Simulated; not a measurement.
Starting geometry of a relaxation of a model of amorphous Si$_{64}$, as a machine-learned potential (CHGNet) left it. It is a model cell: composition and starting density were chosen by hand, and all elements were melted together.

```
Si
1.0
   10.82652     0.00000     0.00000
    0.00000    10.82652     0.00000
    0.00000     0.00000    10.82652
Si
64
Cartesian
  7.16780   9.32603   4.16147
  7.45396   3.79886   3.93862
  0.92953   1.74665   0.94172
  5.12765   3.59526   7.92837
  0.78318   5.61251   0.64904
  0.36590   2.62581   4.58735
  1.48713   0.97444   9.63584
 10.09282   8.33228   2.09648
  2.55197   5.19789   7.37171
  8.03206   4.46989   9.84286
  1.88038   3.80050   1.52801
  4.35763  10.04477   6.58570
  2.38229   7.31422   0.22542
  2.58820   6.86355   3.56413
  9.07357   9.69141   8.10051
  7.09341   5.83124   2.81993
  2.37109   6.99897   5.90553
  1.39126   8.33467   9.20133
  2.32378   9.00546   7.11376
  5.88464   9.45038   2.15873
 10.24974   5.70282   4.29031
  2.15080   0.02651   2.16712
  3.28197   2.88120   6.64742
  4.12995   4.22846   1.12460
  5.29147  10.80207   8.56731
  7.98853   5.57181   7.53163
  8.89412   7.34766   0.29321
  1.85702   0.73709   4.33811
  9.61237   4.37370   6.14662
  4.36701   0.24875   1.38079
  6.52044   4.44890   6.08064
  0.75921   9.93834   5.62928
  9.11998   2.17136   3.52817
  7.38935   9.17121   0.39475
  0.09921   7.64455   5.42054
  1.62322   8.49179   2.12470
  0.49603   4.10737   7.73106
 10.31456   6.93315   9.24675
  6.62911   1.97414   6.00872
  6.29909   7.25063   7.78639
 10.73000  10.06929   9.73055
  6.93092   9.21570   8.96187
  4.84084   6.16608   5.34515
  6.60690   1.89199   8.55292
  8.21733   0.54247   4.95416
  8.61521   7.45721   3.71798
  4.55607   5.78794   8.58404
  9.38102   7.51965   7.20721
  1.51657   4.53406   3.71251
  4.66488   5.78335   2.97780
  3.74252   4.09318   4.57447
  9.42479  10.20683   0.86335
  1.12406   1.86951   7.50458
  4.60236   6.25407   0.03404
  5.47039   2.33853   1.40590
  9.36407   1.66952   1.25189
  3.53880  10.70043  10.06313
  4.03349   1.09623   5.21910
 10.36668   4.64411   9.76856
  7.41794   2.38636  10.79142
  5.40723   2.51552   3.78098
  9.92971   0.41333   6.61192
  5.74092   8.33836   5.75669
  7.02721   5.95416   0.49209
```

Method: PBE, scalar-relativistic without spin-orbit coupling (plane waves to 420 eV, PAW). Sampling: one k-point at (1/4, 1/4, 1/4); Fermi-Dirac width 0.05 eV; no spin polarisation. The cell is held.

Cut-offs for bonds: Si-Si 2.72 Å.

Problem. What does the relaxation do?

Solution. The energy falls by 60 meV/atom in 20 steps, and the largest force component goes from 0.99 to 0.020 eV/Å. Self-consistency was reached. A later point on a denser mesh shows stress components of up to 2.0 GPa. Mean coordination at one set of cut-offs (metal atoms count anions alone where O, N, F or Cl are present): Si 4.06 to 4.06. A later run seeded with moments lost them.

Problem. Which 6 atoms move most, and how (Å, apart from the cell's own change and a common shift)?

Solution. 
| atom | dx | dy | dz |
|---|---|---|---|
| Si31 | 1.40 | -0.46 | 0.10 |
| Si14 | -1.05 | -0.12 | 0.18 |
| Si13 | 0.71 | 0.73 | -0.20 |
| Si50 | 0.24 | 0.94 | -0.31 |
| Si5 | -0.46 | 0.01 | 0.72 |
| Si21 | 0.14 | -0.44 | -0.54 |
